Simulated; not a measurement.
The reference is BaTiO₃ (space group P4mm, No. 99; a = 3.955 Å, c = 4.044 Å). Axes: x, y, z lie along a, b, c of the conventional cell.

Method: PBEsol (PAW, without spin-orbit coupling).

The change: the cell is compressed by 2.96 % along y with no lateral relaxation, atoms relaxed at fixed cell.

Question: Predict the stress tensor and what it implies for the stiffness.

Answer: Stress of the strained cell less that of the base (GPa, compression positive):
```
   3.69    0.00    0.00
   0.00   10.39    0.00
   0.00    0.00    3.15
```

Then −Δσ_ii/ε with ε = -0.0296 gives secant stiffness values (nonlinear terms included at this strain): C22 ≈ 351 GPa, C12 ≈ 125 GPa and C23 ≈ 107 GPa.

As a check, the harmonic strain energy −½ V₀ Δσ:ε is 12 meV/atom; the computed energy rise is 12 meV/atom.

No phonon test of stability was made. All final runs are without spin polarisation.
